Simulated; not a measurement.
**How the lattice parameter a of ZrSiO (P4/nmm, No. 129, 6 atoms in the cell; start mp-7915) moves with the method**

No measured value is used here.

```csv
level (code),value (Å)
LDA,3.251
PBE,3.313
PBEsol,3.278
r²SCAN,3.298
```

LDA, PBE, PBEsol, r²SCAN: the relaxation could not lower the start's symmetry, so the cell can be a saddle point above a distorted one. Cutoffs differ between the levels. The program's density-functional and Hartree–Fock values are scalar-relativistic unless marked +SOC, with PAW data made under PBE.

A start named mp-… is a Materials Project structure, which need not be a measured phase.

The program is a first-principles code.
